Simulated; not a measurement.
**Worked sum: reaction energy**

Consider the reaction energy. Reaction: 2 BC3 (P6/mmm) + K (bcc) → K(BC3)2 (Cmmm). A negative value means that the right-hand side lies lower.

K(BC3)2 (Cmmm), 9 atoms in the cell; this is a structure built by hand that this text hasn't matched to a measured one. Conventional cell: a = 5.1615 Å, b = 9.0030 Å, c = 5.3721 Å, α = β = γ = 90.00°.

BC3 (P6/mmm), 8 atoms in the cell; this is a structure built by hand that this text hasn't matched to a measured one. Conventional cell: a = 5.158 Å, b = 5.158 Å, c = 3.682 Å, α = 90.00°, β = 90.00°, γ = 120.00°.

The program with PAW potentials; structures come from PBE+D3(BJ) relaxations, nuclei static, no net charge. The program runs with its default PAW set. Other levels take these structures, unless marked own geometry.

Total energies of the cells in eV, at zero smearing width. They compare only within one column; the weights balance every element.

```
cell            atoms  weight   PBE+D3(BJ)  r2SCAN+D4 (own geometry)
--------------  -----  ------  -----------  ------------------------
K(BC3)2 (Cmmm)      9      +1  -3356.71522               -3366.63023
BC3 (P6/mmm)        8      −1  -1816.94702               -1822.13390
K (bcc)             1      −1  -1537.90145               -1542.49918
```

PBE+D3(BJ): (-3356.71522) − (-1816.94702) − (-1537.90145) = -1.867 eV.

r2SCAN+D4 (own geometry): (-3366.63023) − (-1822.13390) − (-1542.49918) = -1.997 eV.

What follows from the PBE+D3(BJ) value: Per mole of the reaction as written, -1.867 eV × 96.485 = -180.1 kJ.
